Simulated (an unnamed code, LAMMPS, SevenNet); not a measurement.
Ladder of methods for the lattice parameter c of α-quartz-type GeO₂ (metastable phase)

Reference value: 5.652 Å (measured, temperature not stated, no zero-point or thermal correction; as tabulated in Saito and Ono (2011), arXiv:1008.4998).

### Question
What do ionic model pedone2006, SevenNet-0, LDA, PBE, PBE-D3(BJ), rVV10, r²SCAN+rVV10, HSE06, PBE0 give, and how far is each from the reference?

### Answer

```tsv
level (code)	value (Å)	difference (%)
ionic model pedone2006 (rigid ions, LAMMPS)	5.955	+5.36
SevenNet-0	5.764	+1.98
LDA (unnamed code)	5.615	-0.65
PBE (unnamed code)	5.769	+2.07
PBE-D3(BJ) (unnamed code)	5.720	+1.20
rVV10 (unnamed code)	5.744	+1.63
r²SCAN+rVV10 (unnamed code)	5.649	-0.05
HSE06 (unnamed code)	5.700	+0.85
PBE0 (unnamed code)	5.698	+0.81
```

The reference's temperature isn't stated, so close values are not ranked against it. Off by more than 1.75 %, or 2.45 % on the side where a correction would as a rule narrow the miss (bounds picked here): ionic model pedone2006 (+5.36 %), PBE (+2.07 %), SevenNet-0 (+1.98 %).

The reference isn't brought to a static lattice, while the calculations are for one, so the differences are not the levels' errors alone.  Cutoffs and k meshes differ between the levels. The unnamed code's density-functional and Hartree–Fock values are scalar-relativistic unless marked +SOC, with PAW data made under PBE.

Empirical potentials (ionic model pedone2006) are fitted to chosen data: where that held the value shown, agreement is built in, and what lay outside the fit can be far off. Machine-learned potentials (SevenNet-0) are trained on DFT data: a solid inside that data is no test of them.

Differences are worked out from the printed values.

The unnamed code is an electronic-structure program.
